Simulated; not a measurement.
P under a change: P → In

Consider P in the black-P type structure (space group Cmce, No. 64; a = 3.3226 Å, b = 10.1942 Å, c = 4.1629 Å; layered, stacked along the Cartesian y axis).

Now apply this change: full substitution P → In; the structure is relaxed again.

All numbers come from an electronic-structure code, PBE-D3(BJ), PAW, cutoff 420 eV, no spin-orbit coupling, earlier PAW set. Γ-centred 17×17×17 mesh, Fermi–Dirac width 0.05 eV, for the changed cell.

The volume per atom increases by 8.97 Å³, from 17.63 Å³ to 26.60 Å³ and the density rises by 4.25 g/cm³, from 2.92 g/cm³ to 7.17 g/cm³. The space group becomes Fmmm (No. 69) (base: Cmce (No. 64)) and the shortest interatomic distance increases by 0.8115 Å to 3.039 Å. The band gap stays zero.

Final structure:

```
In
1.0
    0.00000     2.79774     5.84986
    1.62531     0.00000     5.84986
    1.62531     2.79774     0.00000
In
2
Direct
  0.12988   0.12988   0.87012
  0.87012   0.87012   0.12988
```

Whether these cells are dynamically stable was not tested. As relaxed here, In is a hypothetical phase, not in the database extracts checked. A zero or small gap of P can be the functional's error rather than a property of the material.
